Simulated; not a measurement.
We look at the surface energy of the Au(111) slab, the mean of its two faces. Reaction: 15 Au (fcc) → cell A.

A: a slab of Au (fcc, Fm-3m) cut along (111), 15 atoms, hexagonal cell of 2.94 Å (7.5 Å²), symmetry P-3m1 within 0.02 Å, 33.6 Å thick under 16 Å of vacuum, in-plane vectors held at the crystal's; planes from bottom to top: Au × 15; all atoms within 0.5 Å of the crystal's sites, in a cell too small to show a reconstruction; spin state with PBE: run without spin.

Setting: static, neutral cells (PAW) whose structures rest at the PBE level. The program runs with its PAW set soft_1. Other levels take these structures. The lattices are those relaxed with PBE, so at other levels the solids can be strained, which can shift their values. A dispersion term was computed beside PBE (D3(BJ)) and r2SCAN (D4) only, and is taken off here. Space groups of crystals are read within 0.01 Å. Spin-orbit coupling is left out.

Measured surface energy, not of this face alone: 1.50 J/m² (liquid surface tension extrapolated to 0 K by a phenomenological method; average over faces; as tabulated in Patra and co-workers, 2017, arXiv:1702.08515). It is no value for one ideal face, so it sets the scale and ranks no level.

What do the levels (PBE, LDA, PBEsol, RPBE, r2SCAN) give beside the measured value?


```
Level   computed (J/m²)  computed less measured
------  ---------------  ----------------------
PBE                0.73                   -0.77
LDA                1.22                   -0.28
PBEsol             1.05                   -0.45
RPBE               0.51                   -0.99
r2SCAN             0.92                   -0.58
```

The levels shown span 0.71 J/m², from RPBE (0.51) to LDA (1.22).
